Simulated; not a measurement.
## ZnSnP2 with two functionals, uniaxial strain ε_xx = −1.34 %

The reference is ZnSnP₂ in the chalcopyrite structure (space group I-42d, No. 122; a = 5.702 Å, c = 11.436 Å). Axes: x, y, z lie along a, b, c of the conventional cell.

(Cell as relaxed with PBE.)

Levels (PAW): PBE (420 eV, spin-orbit coupling left out); r2SCAN (500 eV, spin-orbit coupling left out).

Each level relaxes its own structure.

```csv
base,PBE,r2SCAN
volume per atom,23.24 Å³,22.60 Å³
lattice parameter a,570.2 pm,565.0 pm
band gap,0.68 eV,1.25 eV
```

It is then changed as follows: the cell is compressed by 1.34 % along x with no lateral relaxation; the atoms relax in the strained cell.

| quantity | PBE | r2SCAN |
|---|---|---|
| band gap | 0.70 eV | ___ |
| shift of the gap caused by the change | +0.02 eV | ___ |
| pressure (mean of the normal stresses, compression positive) | 0.90 GPa | ___ |

Question: What does r2SCAN give?

Answer: 
- band gap, r2SCAN: 1.27 eV
- shift of the gap caused by the change, r2SCAN: +0.02 eV
- pressure (mean of the normal stresses, compression positive), r2SCAN: 1.02 GPa

PBE's band gap lies 0.57 eV below r2SCAN's; PBE's pressure lies 0.128 GPa below r2SCAN's; the two agree on the shift of the gap caused by the change. Neither level is exact; r2SCAN is the comparison here, not a measurement.

No phonon test of stability was made.
